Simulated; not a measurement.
Consider CdF2 in the fluorite structure (space group Fm-3m, No. 225; a = 5.481 Å). Axes: x, y, z lie along the cube axes.

All numbers come from PBE (PAW; 420 eV plane waves; scalar-relativistic without spin-orbit coupling).

The change: the cell is stretched by 2.00 % along z with no lateral relaxation; the atoms relax in the strained cell.

Predict the stress tensor and what it implies for the stiffness.

Stress of the strained cell less that of the base (GPa, compression positive):
```
  -1.08    0.00    0.00
   0.00   -1.08    0.00
   0.00    0.00   -3.14
```

Then −Δσ_ii/ε with ε = 0.0200 gives secant stiffness values (nonlinear terms included at this strain): C33 ≈ 157 GPa, C13 ≈ 54 GPa and C23 ≈ 54 GPa.

Whether these cells are dynamically stable was not tested.
